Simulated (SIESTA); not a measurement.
## SIESTA run on K₂Se (Fm-3m, 3 atoms in the cell): self-consistent single point

Level of theory: LDA PW92, numerical atomic orbitals DZP, PseudoDojo LDA standard norm-conserving potentials (rewritten from UPF to PSML) in SIESTA.

Input:

```
# files in the folder: K.psml Se.psml (PseudoDojo LDA standard)
SystemName  K2Se
SystemLabel siesta

NumberOfAtoms                3
NumberOfSpecies              2
%block ChemicalSpeciesLabel
  1 19 K
  2 34 Se
%endblock ChemicalSpeciesLabel
LatticeConstant              5.424860 Ang
%block LatticeVectors
     0.000000000    0.707106727    0.707106727
     0.707106727    0.000000000    0.707106727
     0.707106727    0.707106727    0.000000000
%endblock LatticeVectors
AtomicCoordinatesFormat      Bohr
%block AtomicCoordinatesAndAtomicSpecies
     3.624452188    3.624452188    3.624452188  1
    10.873356565   10.873356565   10.873356565  1
     0.000000000    0.000000000    0.000000000  2
%endblock AtomicCoordinatesAndAtomicSpecies

XC.functional                LDA
XC.authors                   PW92
PAO.BasisSize                DZP
PAO.EnergyShift              0.01 Ry
MeshCutoff                   350 Ry
%block kgrid.MonkhorstPack
    8   0   0  0.0
    0   8   0  0.0
    0   0   8  0.0
%endblock kgrid.MonkhorstPack
OccupationFunction           FD
ElectronicTemperature        10 K

MaxSCFIterations             150
SCF.Mixer.Method             Broyden
SCF.Mixer.Weight             0.1
SCF.Mixer.History            8
SCF.DM.Tolerance             1.0E-04
Diag.ParallelOverK           true
WriteForces                  true
```

The program printed (abridged):

```
reinit: Reading from file input.fdf

reinit: System Name: K2Se
reinit: System Label: siesta

coor:   Atomic-coordinates input format  =     Cartesian coordinates
coor:                                            (in Bohr units)

siesta: Atomic coordinates (Bohr) and species
siesta:      3.62445   3.62445   3.62445  1        1
siesta:     10.87336  10.87336  10.87336  1        2
siesta:      0.00000   0.00000   0.00000  2        3

siesta: System type = bulk

initatomlists: Number of atoms, orbitals, and projectors:      3    36    54

siesta: ******************** Simulation parameters ****************************
redata: Spin configuration                          = none
redata: Time-Reversal Symmetry                      = T
redata: Number of Atomic Species                    =        2
redata: Mesh Cutoff                                 =   350.0000 Ry
redata: Net charge of the system                    =     0.0000 |e|
redata: Min. number of SCF Iter                     =        0
redata: Max. number of SCF Iter                     =      150
redata: SCF convergence failure will abort job
redata: SCF mix quantity                            = Hamiltonian
redata: Mix DM or H after convergence               =   F
redata: Recompute H after scf cycle                 =   F
redata: Mix DM in first SCF step                    =   T
redata: No kicks to SCF
redata: DM Mixing Weight for Kicks                  =     0.5000
redata: Require Harris convergence for SCF          =   F
redata: Harris energy tolerance for SCF             =     0.000100 eV
redata: Require DM convergence for SCF              =   T
redata: DM tolerance for SCF                        =     0.000100
redata: Require EDM convergence for SCF             =   F
redata: EDM tolerance for SCF                       =     0.001000 eV
redata: Require H convergence for SCF               =   T
redata: Hamiltonian tolerance for SCF               =     0.001000 eV
redata: Require (free) Energy convergence for SCF   =   F
redata: (free) Energy tolerance for SCF             =     0.000100 eV
redata: Using DFT-D3 dispersion                     =   F
redata: Using Saved Data (generic)                  =   F
redata: Method of Calculation                       = Diagonalization
redata: Electronic Temperature                      =    10.0000 K
redata: Number of TDED substeps                     =        3
redata: Dynamics option                             = Single-point calculation
redata: Save all siesta data in one NC              =   F
redata: ***********************************************************************

%block SCF.Mixers
  Broyden
%endblock SCF.Mixers

%block SCF.Mixer.Broyden
  # Mixing method
  method broyden

  # Mixing options
  weight 0.1000
  weight.linear 0.1000
  weight.prime 0.1000
  history 8
%endblock SCF.Mixer.Broyden

DM_history_depth set to one: no extrapolation allowed by default for geometry relaxation
Size of DM history Fstack: 1
Total number of electrons:    34.000000
Total ionic charge:    34.000000

* ProcessorY, Blocksize:    1  37

* Orbital distribution balance (max,min):    36    36

k-point displ. along   1 input, could be:     0.00    0.50
k-point displ. along   2 input, could be:     0.00    0.50
k-point displ. along   3 input, could be:     0.00    0.50
 Kpoints in:          320 . Kpoints trimmed:          296

siesta: k-grid: Number of k-points = 296
siesta: k-points from Monkhorst-Pack grid
siesta: k-cutoff (effective) =    21.699 Ang
siesta: k-point supercell and displacements
siesta: k-grid:     8     0     0      0.000
siesta: k-grid:     0     8     0      0.000
siesta: k-grid:     0     0     8      0.000

diag: Algorithm                                     = D&C
diag: Parallel over k                               =   F
diag: Use parallel 2D distribution                  =   F
diag: Parallel block-size                           = 37
diag: Parallel distribution                         =     1 x     1
diag: Used triangular part                          = Lower
diag: Absolute tolerance                            =  0.100E-15
diag: Orthogonalization factor                      =  0.100E-05
diag: Memory factor                                 =  1.0000

superc: Internal auxiliary supercell:     5 x     5 x     5  =     125
superc: Number of atoms, orbitals, and projectors:    375   4500   6750

                        Single-point calculation

superc: Internal auxiliary supercell:     5 x     5 x     5  =     125
superc: Number of atoms, orbitals, and projectors:    375   4500   6750

outcell: Unit cell vectors (Ang):
        0.000000    3.835955    3.835955
        3.835955    0.000000    3.835955
        3.835955    3.835955    0.000000

outcell: Cell vector modules (Ang)   :    5.424860    5.424860    5.424860
outcell: Cell angles (23,13,12) (deg):     60.0000     60.0000     60.0000
outcell: Cell volume (Ang**3)        :    112.8887
new_DM -- step:     1
Initializing Density Matrix...

Attempting to read DM from file... Failed...
DM filled with atomic data:

InitMesh: MESH = 50 x 50 x 50 = 125000
InitMesh: Mesh cutoff (required, used) =   350.000   352.173 Ry

stepf: Fermi-Dirac step function

        iscf     Eharris(eV)        E_KS(eV)     FreeEng(eV)     dDmax    Ef(eV) dHmax(eV)
   scf:    1    -4924.466719    -4925.133102    -4925.133102  0.592079 -5.444411  4.363735
   scf:    2    -4925.778405    -4925.467650    -4925.467650  0.025702 -5.150451  3.142282
   scf:    3    -4926.207089    -4925.976749    -4925.976749  0.085124 -4.296852  0.837336
   scf:    4    -4925.977491    -4925.980334    -4925.980334  0.019155 -4.640186  0.646146
   scf:    5    -4926.008875    -4925.996662    -4925.996662  0.039701 -4.962457  0.192652
   scf:    6    -4925.997457    -4925.997071    -4925.997071  0.001671 -4.971405  0.180292
   scf:    7    -4925.998632    -4925.998064    -4925.998064  0.003192 -4.932474  0.029189
   scf:    8    -4925.998102    -4925.998089    -4925.998089  0.000562 -4.924562  0.001696
   scf:    9    -4925.998088    -4925.998089    -4925.998089  0.000032 -4.925109  0.003427
   scf:   10    -4925.998089    -4925.998089    -4925.998089  0.000064 -4.924168  0.000318

SCF Convergence by DM+H criterion
max |DM_out - DM_in|         :     0.0000639884
max |H_out - H_in|      (eV) :     0.0003184537
SCF cycle converged after 10 iterations

Using DM_out to compute the final energy and forces

siesta: E_KS(eV) =            -4925.9981

siesta: E_KS - E_eggbox =     -4925.9981

siesta: Atomic forces (eV/Ang):
     1    0.000000    0.000000    0.000000
     2    0.000000    0.000000    0.000000
     3   -0.000000   -0.000000   -0.000000
   Tot    0.000000    0.000000    0.000000
   Max    0.000000
   Res    0.000000    sqrt( Sum f_i^2 / 3N )
   Max    0.000000    constrained

Stress tensor Voigt[x,y,z,yz,xz,xy] (kbar):       15.49       15.49       15.49       -0.00       -0.00       -0.00
(Free)E + p*V (eV/cell)    -4927.0893
Target enthalpy (eV/cell)    -4925.9981

siesta: Program's energy decomposition (eV):
siesta: Ebs     =      -932.998984
siesta: Eions   =      6703.772568
siesta: Ena     =      1198.276200
siesta: Ekin    =      2698.169497
siesta: Enl     =     -1158.178835
siesta: Eso     =         0.000000
siesta: Edftu   =         0.000000
siesta: DEna    =        27.387395
siesta: DUscf   =         0.877759
siesta: DUext   =         0.000000
siesta: Ex      =      -905.376899
siesta: Ec      =       -83.380638
siesta: Exc     =      -988.757537
siesta: Eharris =     -4925.998089
siesta: Etot    =     -4925.998089
siesta: FreeEng =     -4925.998089

siesta: Stress tensor (static) (eV/Ang**3):
siesta:     0.009667   -0.000000   -0.000000
siesta:    -0.000000    0.009667   -0.000000
siesta:    -0.000000   -0.000000    0.009667

siesta: Cell volume =        112.888709 Ang**3

siesta: Pressure (static):
siesta:                Solid            Molecule  Units
siesta:          -0.00010528         -0.00010528  Ry/Bohr**3
siesta:          -0.00966666         -0.00966667  eV/Ang**3
siesta:         -15.48770322        -15.48770580  kBar
```

The run converged in 10 iterations.

The starting cell comes from a database of computed structures (which also holds hypothetical and non-ambient phases and stackings), without a prior relaxation at this level. Values carry the incompleteness of an atom-centred basis.
